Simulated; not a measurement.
```yaml
crystal:
  lattice:
    - [4.39963, 0.00000, 0.00000]
    - [0.00000, 6.20110, 0.00000]
    - [0.00000, 0.00000, 32.28934]
  atoms:
    - { symbol: Ga, position: [0.00000, 0.99647, 0.00551] }
    - { symbol: Sb, position: [0.50000, 0.23823, 0.00102] }
    - { symbol: Ga, position: [0.50000, 0.47534, 0.06999] }
    - { symbol: Sb, position: [0.00000, 0.72480, 0.07014] }
    - { symbol: Ga, position: [0.00000, 0.97866, 0.13794] }
    - { symbol: Sb, position: [0.50000, 0.22823, 0.13822] }
    - { symbol: Ga, position: [0.50000, 0.47850, 0.20612] }
    - { symbol: Sb, position: [0.00000, 0.72819, 0.20612] }
    - { symbol: Ga, position: [0.00000, 0.97866, 0.27430] }
    - { symbol: Sb, position: [0.50000, 0.22823, 0.27402] }
    - { symbol: Ga, position: [0.50000, 0.47534, 0.34224] }
    - { symbol: Sb, position: [0.00000, 0.72480, 0.34210] }
    - { symbol: Ga, position: [0.00000, 0.99647, 0.40672] }
    - { symbol: Sb, position: [0.50000, 0.23823, 0.41122] }
    - { symbol: Mg, position: [0.50000, 0.50175, 0.48212] }
    - { symbol: Te, position: [0.00000, 0.77603, 0.48097] }
    - { symbol: Mg, position: [0.00000, 0.01041, 0.55609] }
    - { symbol: Te, position: [0.50000, 0.27994, 0.55759] }
    - { symbol: Mg, position: [0.50000, 0.51126, 0.63190] }
    - { symbol: Te, position: [0.00000, 0.78103, 0.63113] }
    - { symbol: Mg, position: [0.00000, 0.00961, 0.70612] }
    - { symbol: Te, position: [0.50000, 0.27939, 0.70612] }
    - { symbol: Mg, position: [0.50000, 0.51126, 0.78034] }
    - { symbol: Te, position: [0.00000, 0.78103, 0.78110] }
    - { symbol: Mg, position: [0.00000, 0.01041, 0.85615] }
    - { symbol: Te, position: [0.50000, 0.27994, 0.85464] }
    - { symbol: Mg, position: [0.50000, 0.50175, 0.93011] }
    - { symbol: Te, position: [0.00000, 0.77603, 0.93126] }
```

Values marked by level come from PBE (plane waves to 420 eV, PAW); HSE06 (plane waves to 420 eV, PAW); HSE06 with spin-orbit coupling (plane waves to 420 eV, PAW). Geometries and values that name no level are of the first. Values not marked SOC have no spin–orbit coupling. Its k-point mesh 7×5×1, Fermi–Dirac width 0.01 eV. HSE06 ran on meshes of its own (4×3×1, 5×3×5, 5×3×4, 4×3×4); its edges and gaps are taken over the mesh and over extra points off it, mostly where PBE has its edges.

Q: This cell holds two materials in layers. Name them, and give its gap and band alignment.

A: A (110) superlattice of 7 layers of GaSb and 7 of MgTe (both in the zinc blende type), in-plane lattice that of GaSb; the cell holds Ga7Sb7Mg7Te7 (MgTe held in this type, which need not be the stable form); the substrate's cell, relaxed on its own mesh, departs from cubic by 0.3 %. Offsets are the edge of MgTe less that of GaSb.
```
Property                                                                                            Value
------------------------------------------------------------------------  -------------------------------
strain of bulk MgTe held on this lattice, in plane and along the normal   -4.42 and -4.75 %, then +4.63 %
PBE gap of the superlattice over the mesh and listed points off it                                0.32 eV
HSE06 gap of the superlattice over the mesh and listed points off it                              0.97 eV
HSE06+SOC gap of the superlattice over the mesh and listed points off it                          0.81 eV
valence offset with the HSE06 line-up                                                            -1.32 eV
conduction offset with the HSE06 line-up                                                         +1.18 eV
valence offset (HSE06+SOC)                                                                       -1.35 eV
conduction offset (HSE06+SOC)                                                                    +1.15 eV
alignment (HSE06+SOC)                                                                 type I (straddling)
```
